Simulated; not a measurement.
Starting structure for a constructed model of the (0001) surface of hcp Co, ferromagnetic, (√3x√3)R30° surface alloy, Al on one Co site of the top plane (bottom of the slab: a bare face, its two planes held).

```yaml
crystal:
  lattice:
    - [3.73938, 2.15893, 0.00000]
    - [-3.73938, 2.15893, 0.00000]
    - [0.00000, 0.00000, 26.50000]
  atoms:
    - { symbol: Co, position: [0.33333, 0.00000, 0.30997] }
    - { symbol: Co, position: [0.66667, 0.66667, 0.30997] }
    - { symbol: Co, position: [0.00000, 0.33333, 0.30997] }
    - { symbol: Co, position: [0.33333, 0.33333, 0.38606] }
    - { symbol: Co, position: [0.66667, 0.00000, 0.38606] }
    - { symbol: Co, position: [0.00000, 0.66667, 0.38606] }
    - { symbol: Co, position: [0.33333, 0.00000, 0.46215] }
    - { symbol: Co, position: [0.66667, 0.66667, 0.46215] }
    - { symbol: Co, position: [0.00000, 0.33333, 0.46215] }
    - { symbol: Co, position: [0.33333, 0.33333, 0.53823] }
    - { symbol: Co, position: [0.66667, 0.00000, 0.53823] }
    - { symbol: Co, position: [0.00000, 0.66667, 0.53823] }
    - { symbol: Co, position: [0.33333, 0.00000, 0.61432] }
    - { symbol: Co, position: [0.66667, 0.66667, 0.61432] }
    - { symbol: Co, position: [0.00000, 0.33333, 0.61432] }
    - { symbol: Al, position: [0.33333, 0.33333, 0.69003] }
    - { symbol: Co, position: [0.66667, 0.00000, 0.69003] }
    - { symbol: Co, position: [0.00000, 0.66667, 0.69003] }
```

Level of theory: PBE (plane waves to 420 eV, PAW).

Slab: 18 atoms, 10.1 Å thick at the start with caps and adatoms (thin: gaps and levels are the slab's own); k 10x10x1, smearing 0.1 eV, dipole-corrected; 6 atoms held, the rest relaxed; held to the start's symmetry, so lower structures may exist; spin-polarised, no spin-orbit, no U. Held atoms (counted from 1): 1, 2, 3, 4, 5, 6.

Which atoms move most when this structure relaxes, how far, and what energy is gained?

the energy falls by 0.14 eV. It is one candidate, not shown to be the stable structure of the face. Moves over a fifth of the largest (Å, atoms counted from 1):

```csv
atom,Δx,Δy,Δz
Al16,0.00,0.00,0.27
```

Path of the relaxation:

```
step  E − E_final (eV)  largest force component (eV/Å)
----  ----------------  ------------------------------
1                0.139                           1.087
2                0.080                           0.760
3                0.004                           0.125
4                0.000                           0.033
5                0.000                           0.005
```
